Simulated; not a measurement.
# Point defects in KBr

Consider a 16-atom supercell of KBr in the rock salt structure (space group Fm-3m, No. 225) at its relaxed geometry.

```
KBr
1.0
    0.00000     6.70523     6.70523
    6.70523     0.00000     6.70523
    6.70523     6.70523     0.00000
Br K
8 8
Direct
  0.00000   0.00000   0.00000
  0.00000   0.00000   0.50000
  0.00000   0.50000   0.00000
  0.00000   0.50000   0.50000
  0.50000   0.00000   0.00000
  0.50000   0.00000   0.50000
  0.50000   0.50000   0.00000
  0.50000   0.50000   0.50000
  0.25000   0.25000   0.25000
  0.25000   0.25000   0.75000
  0.25000   0.75000   0.25000
  0.25000   0.75000   0.75000
  0.75000   0.25000   0.25000
  0.75000   0.25000   0.75000
  0.75000   0.75000   0.25000
  0.75000   0.75000   0.75000
```

One neutral defect a cell, atoms relaxed at fixed cell.

Calculations: PBE/PAW, without spin-orbit coupling.

| change | largest displacement of a host atom from its site in the perfect cell | pressure |
|---|---|---|
| perfect supercell | – | 0.0 GPa |
| K on a Br site (antisite) | 0.53 Å | 1.2 GPa |
| Cl on a Br site | 0.05 Å | -0.2 GPa |
| Br on a K site (antisite), symmetric start | 0.07 Å | 0.1 GPa |
| Br vacancy | 0.04 Å | 0.1 GPa |

Perfect KBr is a non-magnetic insulator; the defect cells were run spin-polarised. The cell is small, so the values are those of an ordered compound at a high defect concentration; dilute-limit values will differ. A case with no gap was solved on a k-mesh chosen for an insulator, which is coarse for it. Defects with a symmetric start kept the site's symmetry and may sit on a saddle; the others started slightly shaken. Cl on a Br site is closed-shell, so it has no moment. A neutral Br vacancy (F centre) holds one unpaired electron when isolated, but this run kept only 0.11 µB a cell, so its row belongs to a state with most of the spin quenched. The starting moment also died away, wholly or in part, for K on a Br site, where the added K atom moved well off the site's centre.
